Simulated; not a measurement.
# MgNi3C: element substitutions

The parent structure is MgNi$_{3}$C in the anti-perovskite structure (space group Pm-3m, No. 221; a = 3.7722 Å; non-magnetic).

Each row replaces one element on all its sites; the cubic symmetry (Pm-3m) is kept, so only the lattice constant relaxes.

Calculations: PBEsol, PAW, 420 eV (without spin-orbit coupling).

Candidates:
(a) C → Sn
(b) C → I
(c) Mg → Be

Base values:

- Shortest interatomic distance: 1.886 Å

Question: Order them by shortest interatomic distance, highest first.

Answer: (a) C → Sn (2.295 Å), (b) C → I (2.284 Å), (c) Mg → Be (1.827 Å)

No phonon test of stability was made. As relaxed here, MgNi3Sn, MgNi3I and BeNi3C are hypothetical phases, not in the database extracts checked. Starting moments died away, wholly or in part, for C → Sn, the base, C → I and Mg → Be; another magnetic solution may exist. All final runs are without spin polarisation. An odd electron count without spin: MgNi3I.
